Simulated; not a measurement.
The structure below was relaxed with r2SCAN (plane waves to 500 eV, PAW, scalar-relativistic without spin-orbit coupling).

```yaml
crystal:
  lattice:
    - [3.21928, 1.85865, 4.60829]
    - [-3.21928, 1.85865, 4.60829]
    - [0.00000, -3.71730, 4.60829]
  atoms:
    - { symbol: Te, position: [0.39625, 0.39625, 0.39625] }
    - { symbol: Te, position: [0.10375, 0.10375, 0.10375] }
    - { symbol: Te, position: [0.60375, 0.60375, 0.60375] }
    - { symbol: Te, position: [0.89625, 0.89625, 0.89625] }
    - { symbol: O, position: [0.62159, 0.87841, 0.25000] }
    - { symbol: O, position: [0.25000, 0.62159, 0.87841] }
    - { symbol: O, position: [0.87841, 0.25000, 0.62159] }
    - { symbol: O, position: [0.37841, 0.12159, 0.75000] }
    - { symbol: O, position: [0.75000, 0.37841, 0.12159] }
    - { symbol: O, position: [0.12159, 0.75000, 0.37841] }
```

Task: Find the space group and the Wyckoff positions.

Result: Space group R-3c, hexagonal axes (No. 167); a = 6.4386 Å, b = 6.4386 Å, c = 13.8249 Å, α = 90.00°, β = 90.00°, γ = 120.00°

```csv
atom,site,symmetry,x,y,z
Te,12c,3.,0.0000,0.0000,0.1037
O,18e,.2,0.3716,0.3716,0.7500
```

Task: Describe the coordination.

Result: The crystal has 30 atoms in its conventional cell. Cell: a = b = 6.439 Å, c = 13.825 Å, α = β = 90.00°, γ = 120.00°. Te is surrounded by 3 O at 2.054 Å and 1 Te at 2.869 Å. O is surrounded by 2 Te at 2.054 Å (bent). (Neighbours: up to the widest gap in distance over summed covalent radii, below 1.35, at either atom.)

Spin-orbit coupling is missing from the scalar runs, and it is large for Te. Gaps are read on the SCF mesh and a high-symmetry path. A substituted structure can be a hypothetical phase: it was relaxed in the symmetry of its start and not tested for stability.

The program is an electronic-structure code.
